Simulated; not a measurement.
Consider WC (space group P-6m2, No. 187).

Space group P-6m2 (No. 187); a = b = 2.9122 Å, c = 2.8362 Å, α = β = 90.00°, γ = 120.00°

```csv
atom,site,symmetry,x,y,z
W,1a,-6m2,0.0000,0.0000,0.0000
C,1f,-6m2,0.6667,0.3333,0.5000
```

Level of theory: DFT with r2SCAN, PAW potentials and a 500 eV plane-wave cutoff, without spin-orbit coupling.

One change was made to it. Results:

| quantity | base | after |
|---|---|---|
| shortest interatomic distance | 4.157 bohr | 4.301 bohr |
| c/a ratio | 0.974 | 1.014 |

Task: Name the change that was made.
(A) C → Pb
(B) C → Ru
(C) C → B

Result: C, C → B. For comparison, the shortest interatomic distance in the other runs: C → Ru gives 4.898 bohr; C → Pb gives 5.475 bohr.

Stability against distortions was not tested. As relaxed here, WB and PbW are hypothetical phases, not in the database extracts checked. For RuW in this form, whether it has been made was not checked. All final runs are without spin polarisation. An odd electron count without spin: WB. RuW and PbW changed shape or symmetry markedly on relaxing and may have left the parent's structure type. PbW has a high density of states at the Fermi level and may be magnetic at this level.
